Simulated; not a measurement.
MoS2: response to strain

Start from MoS2 in the 3R-MoS2 type structure (space group R3m, No. 160; layered, stacked along the Cartesian z axis).

```xyz
3
Lattice="1.5579 0.8994 5.7859 -1.5579 0.8994 5.7859 0.0000 -1.7989 5.7859" Properties=species:S:1:pos:R:3 pbc="T T T"
Mo     0.0000     0.0000     0.0007
S      0.0000     0.0000    13.1304
S      0.0000     0.0000    10.0118
```

Cartesian axes are those of the cell as printed.

Strains are applied to the cell and any free atomic positions relax; under biaxial strain the out-of-plane vector relaxes too; under stress the whole cell relaxes.

The values are results of an electronic-structure code, PBEsol-D3(BJ), PAW, cutoff 420 eV, without spin-orbit coupling, earlier PAW set, not measurements.

Notes on the quantities. pressure: mean of the normal stresses, compression positive; energy relative to the base: free energy F.

```json
[
 {"case": "base", "hole mass": "1.1 mₑ along k, 0.46 mₑ across (at T)", "pressure": "0.0 kbar", "energy relative to the base": "0 meV/atom", "band gap": "0.50 eV"},
 {"case": "biaxial strain −3.39 %, plane normal [001], relaxed out of plane", "hole mass": "0.85 mₑ along k, 0.79 mₑ across (at T)", "pressure": "78.0 kbar", "energy relative to the base": "+38 meV/atom", "band gap": "0.61 eV"},
 {"case": "biaxial strain −3.27 %, plane normal [001], relaxed out of plane", "hole mass": "0.86 mₑ along k, 0.77 mₑ across (at T)", "pressure": "…", "energy relative to the base": "+35 meV/atom", "band gap": "0.61 eV"},
 {"case": "isotropic strain −4.11 %", "hole mass": "1.2 mₑ along k, 0.37 mₑ across (at T)", "pressure": "154.5 kbar", "energy relative to the base": "+82 meV/atom", "band gap": "0.05 eV"},
 {"case": "uniaxial strain ε_xx = +1.05 %", "hole mass": "0.42 mₑ along x, 0.47 mₑ along y, 1.2 mₑ along z (at T)", "pressure": "-11.7 kbar", "energy relative to the base": "+1.4 meV/atom", "band gap": "0.52 eV"},
 {"case": "uniaxial strain ε_yy = +5.69 %", "hole mass": "0.52 mₑ along x, 0.30 mₑ along y, 1.5 mₑ along z (at T)", "pressure": "…", "energy relative to the base": "+38 meV/atom", "band gap": "0.43 eV"},
 {"case": "uniaxial strain ε_zz = −0.23 %", "hole mass": "1.2 mₑ along k, 0.45 mₑ across (at T)", "pressure": "…", "energy relative to the base": "0.0 meV/atom", "band gap": "0.49 eV"},
 {"case": "uniaxial strain ε_zz = −0.20 %", "hole mass": "1.2 mₑ along k, 0.45 mₑ across (at T)", "pressure": "0.9 kbar", "energy relative to the base": "0.0 meV/atom", "band gap": "0.49 eV"},
 {"case": "uniaxial strain ε_zz = +5.87 %", "hole mass": "0.87 mₑ along k, 0.77 mₑ across (at T)", "pressure": "-16.0 kbar", "energy relative to the base": "+11 meV/atom", "band gap": "0.86 eV"},
 {"case": "uniaxial stress, 3 GPa tension along x", "hole mass": "0.40 mₑ along x, 0.47 mₑ along y, 1.2 mₑ along z (at T)", "pressure": "–", "energy relative to the base": "+2.1 meV/atom", "band gap": "0.51 eV"}
]
```

Problem. What belongs in the blanks?

Solution. 
- biaxial strain −3.27 %, plane normal [001], relaxed out of plane, pressure: 74.9 kbar
- uniaxial strain ε_yy = +5.69 %, pressure: -55.1 kbar
- uniaxial strain ε_zz = −0.23 %, pressure: 1.0 kbar

Masses are band curvatures over ±0.01 Å⁻¹ around the edge. Along k means along the line from Γ to the band edge. Beyond what the load breaks, stability against distortions was not tested. A zero or small gap of MoS2 under isotropic strain −4.11 % can be the functional's error rather than a property of the material.
